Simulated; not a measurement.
Here is the system:

```yaml
crystal:
  lattice:
    - [2.67029, 0.00000, 0.00000]
    - [-1.33515, 2.31254, 0.00000]
    - [0.00000, 0.00000, 4.54268]
  atoms:
    - { symbol: Si, position: [0.00000, 0.00000, 0.00000] }
    - { symbol: O, position: [0.33333, 0.66667, 0.19874] }
    - { symbol: O, position: [0.66667, 0.33333, 0.80126] }
```

No spin polarisation.

Method: r2SCAN+rVV10 (plane waves to 500 eV, PAW, no spin-orbit coupling). Γ-centred 14×14×7 mesh, Fermi–Dirac width 0.05 eV.

Task: Predict the space group.

Result: P-3m1 (No. 164).

Task: What is the computed electron mass (principal values)?

Result: 0.38, 0.38, 0.71 mₑ.

Task: Estimate the gap character.

Result: Indirect, K–Γ (67 % along) → Γ.

Effective masses come from finite differences of ±0.01 Å⁻¹. One number stands for values within 4 % of each other. Swap products start from the parent's structure and symmetry; they can be hypothetical, and stability was not tested. SiO2 changed shape or symmetry markedly on relaxing and may have left the parent's structure type.

The program is an electronic-structure code.
